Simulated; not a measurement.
# K2S: response to strain

Base system: K$_{2}$S in the anti-fluorite structure (space group Fm-3m, No. 225; a = 7.4620 Å). Axes: x, y, z lie along the cube axes.

Strains are applied to the cell and any free atomic positions relax; under biaxial strain the out-of-plane vector relaxes too.

Calculations: PBE, scalar-relativistic without spin-orbit coupling.

```csv
"biaxial strain, plane normal [001], relaxed out of plane (%)",band gap (eV)
0,2.32
0.5,2.30
1,2.28
1.5,2.25
2,?
2.5,2.21
3,2.18
```

Question: Fit E_g = E₀ + Dε (ε in %) to the rows shown and predict the withheld row.

Answer: Least squares on the printed values gives E₀ = 2.32 eV, D = -46.5 meV per % of strain (largest residual 0.00 eV); this predicts 2.23 eV, and the run gives 2.23 eV, in agreement.

Stability against distortions was not tested.
